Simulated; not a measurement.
KTaO3: biaxial strain +1.80 %, plane normal [001], relaxed out of plane

Take KTaO3 in the cubic perovskite structure (space group Pm-3m, No. 221; a = 3.985 Å) as the base. Axes: x, y, z lie along the cube axes.

Modification: tensile biaxial strain of 1.80 % in the plane normal to [001], as in epitaxy on a mismatched substrate; the out-of-plane cell vector relaxes. The atoms stay on sites fixed by symmetry (P4/mmm), so polar displacements, which tensile strain can induce in KTaO3, are excluded.

Computed with PBEsol, spin-orbit coupling left out. Γ-centred 8×8×8 mesh, Fermi–Dirac width 0.05 eV.

```json
[
 {"quantity": "shortest interatomic distance", "base": "1.993 Å", "changed": "1.981 Å", "shift": "-0.012 Å"},
 {"quantity": "energy relative to the base (free energy F)", "base": "0 meV/atom", "changed": "+12 meV/atom", "shift": "+12 meV/atom"},
 {"quantity": "pressure (mean of the normal stresses, compression positive)", "base": "0.00 GPa", "changed": "-5.45 GPa", "shift": "-5.45 GPa"},
 {"quantity": "band gap", "base": "2.14 eV", "changed": "2.03 eV", "shift": "-0.11 eV"},
 {"quantity": "gap character", "base": "–", "changed": "indirect, A → Γ", "shift": "–"},
 {"quantity": "smallest direct gap", "base": "2.75 eV", "changed": "2.65 eV", "shift": "-0.093 eV"},
 {"quantity": "out-of-plane strain", "base": "–", "changed": "-0.59 %", "shift": "–"},
 {"quantity": "ratio −ε⊥/ε∥", "base": "–", "changed": "0.33", "shift": "–"},
 {"quantity": "mean in-plane stress (compression positive)", "base": "–", "changed": "-8.2 GPa", "shift": "–"}
]
```

Cost of the whole job for the changed cell (relaxation, final SCF and bands): about 50 core-seconds (a rough figure).

With Ta present, leaving out spin-orbit coupling can change the band edges. Whether these cells are dynamically stable was not tested. Labels are those of the standard path for the cell's own space group.
